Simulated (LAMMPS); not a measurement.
Crystal growth and melting at the (001) interface of HgS (zinc blende) with its melt.

Method: classical MD, pair style sw, file CdTeZnSeHgS0.sw; code LAMMPS.

| T (K) | speed | direction |
|---|---|---|
| 660 | 1.59 ± 0.06 m/s | the crystal grows |
| 770 | 3.59 ± 0.07 m/s | the crystal grows |
| 880 | 5.9 ± 0.1 m/s | the crystal grows |
| 990 | 3.28 ± 0.08 m/s | the crystal grows |
| 1040 | 1.9 ± 0.1 m/s | the crystal grows |
| 1210 | -5.7 ± 0.4 m/s | the crystal melts back |

Caution: at ambient pressure real HgS sublimes or decomposes before or as it melts, so this liquid is the model's.

Caution: in nature this polymorph isn't the stable one over the whole range of temperature at this pressure, and short runs keep a crystal in its starting form.

Uncertainties are statistical and leave out the potential's own error.
